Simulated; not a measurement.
## What uniaxial strain ε_xx = +0.28 % does to Mg2Ge

Start from Mg$_{2}$Ge in the anti-fluorite structure (space group Fm-3m, No. 225; a = 6.421 Å). Axes: x, y, z lie along the cube axes.

One thing is altered: uniaxial strain ε_xx = +0.28 %, all other strain components held at zero, atoms relaxed at fixed cell.

Level of theory: Kohn–Sham DFT with the PBE functional, run with PAW and 420 eV plane waves, no spin-orbit coupling. Settings: 9×9×9 k-points, 0.05 eV Fermi–Dirac smearing.

| quantity | base | changed | shift |
|---|---|---|---|
| volume per atom | 22.06 Å³ | 22.13 Å³ | +0.062 Å³ |
| space group | Fm-3m (No. 225) | I4/mmm (No. 139) | – |
| shortest interatomic distance | 278.0 pm | 278.3 pm | +0.3 pm |
| energy relative to the base (free energy F) | 0 meV/atom | +0.1 meV/atom | +0.1 meV/atom |
| pressure (mean of the normal stresses, compression positive) | 0.00 GPa | -0.14 GPa | -0.14 GPa |
| band gap | 0.17 eV | 0.16 eV | -0.01 eV |
| gap character | – | indirect, Γ → X | – |
| smallest direct gap | 0.95 eV | 0.93 eV | -0.02 eV |
| electron mass | 0.55 mₑ along k, 0.19 mₑ across (at X) | 0.55 mₑ along k, 0.19 mₑ across (at X) | – |
| valence-band top at Γ (three highest levels, from the VBM) | 0.00, 0.00, 0.00 eV | 0.00, 0.00, -0.01 eV | – |
| valley order (the lowest conduction-band minima on the path, energy above the VBM, named in the base's zone) | X along ⟨100⟩ 0.17 eV; L along ⟨111⟩ 0.94 eV; Γ 0.95 eV | X along [010] 0.16 eV; X along [100] 0.17 eV; L along [111] 0.92 eV; Γ 0.93 eV | – |
| stress (xx, yy, zz, yz, xz, xy; compression positive) | – | (-0.30, -0.06, -0.06, 0.00, 0.00, 0.00) GPa | – |

Final structure:

```
Mg2Ge
1.0
    0.00000     3.21062     3.21062
    3.21961     0.00000     3.21062
    3.21961     3.21062     0.00000
Ge Mg
1 2
Direct
  0.00000   0.00000   0.00000
  0.25000   0.25000   0.25000
  0.75000   0.75000   0.75000
```

Effective masses come from finite differences of ±0.01 Å⁻¹. Along k means along the line from Γ to the band edge. Whether these cells are dynamically stable was not tested. The zero or small gap of Mg2Ge can change with the level of theory. k-point labels follow each cell's own Brillouin zone.
